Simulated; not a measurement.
## VN, alloy series

Start from VN in the rock salt structure (space group Fm-3m, No. 225).

```xyz
2
Lattice="0.0000 2.0366 2.0366 2.0366 0.0000 2.0366 2.0366 2.0366 0.0000" Properties=species:S:1:pos:R:3 pbc="T T T"
N      0.0000     0.0000     0.0000
V      2.0366     2.0366     2.0366
```

The other end (x = 1) is SbN in the rock salt structure (space group Fm-3m, No. 225; a hypothetical phase, not in the database extracts checked): 14.92 Å³/atom, gap zero; this end may not be an ambient phase.

Sb replaces a fraction x of V; each row is one arrangement (x, atoms in the cell, starting space group or random), fully relaxed.

Method: PBEsol, scalar-relativistic without spin-orbit coupling.

Notes on the quantities. mixing energy: to 0.01 eV only: unlike meshes or grids; against an end that may be hypothetical.

```tsv
case	mixing energy	largest site moment	magnetic state
base	–	0.00 μB	non-magnetic
x(Sb) = 0.25, 8 atoms, Cmmm	+0.34 eV/atom	0.83 μB	ferrimagnetic
x(Sb) = 0.5, 8 atoms, C2/m	+0.16 eV/atom	0.41 μB	ferromagnetic
x(Sb) = 0.5, 4 atoms, P4/mmm	+0.46 eV/atom	1.62 μB	ferromagnetic
```

Other magnetic orders, which the real material may have, were not ruled out. Each cell is one ordered arrangement of few atoms, which overstates ordering effects compared with a random alloy. With Sb present, leaving out spin-orbit coupling can change the band edges. Whether these cells are dynamically stable was not tested. Seeded moments were not kept for x(Sb) = 0.25, 8 atoms, Cmmm, the base and x(Sb) = 0.5, 8 atoms, C2/m. Spin-polarised in the final run: V3SbN4 and VSbN2; the other runs are not. The zero or small gap of SbN can change with the level of theory.
